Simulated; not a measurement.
For ReB₂ (P6₃/mmc, No. 194), PBE-D4 (PAW) gives:

equilibrium lattice constant a: 2.888 Å
c axis length: 7.458 Å

Q: What does r²SCAN-D4 (plane waves, PAW) give for the same quantities?

A: 
- lattice constant a: 2.895 Å (grows by 0.2 %)
- lattice parameter c: 7.449 Å (falls by 0.1 %)

Changes are worked out from the printed values.

Unless a cell is named, each level is at its own relaxed cell (PBE-D4 8.98, r²SCAN-D4 9.01 Å³/atom).

Levels without +SOC leave out spin–orbit coupling, which shifts energies and cells of such heavy elements.

The program's density-functional and Hartree–Fock values are scalar-relativistic unless marked +SOC, with PAW data made under PBE.
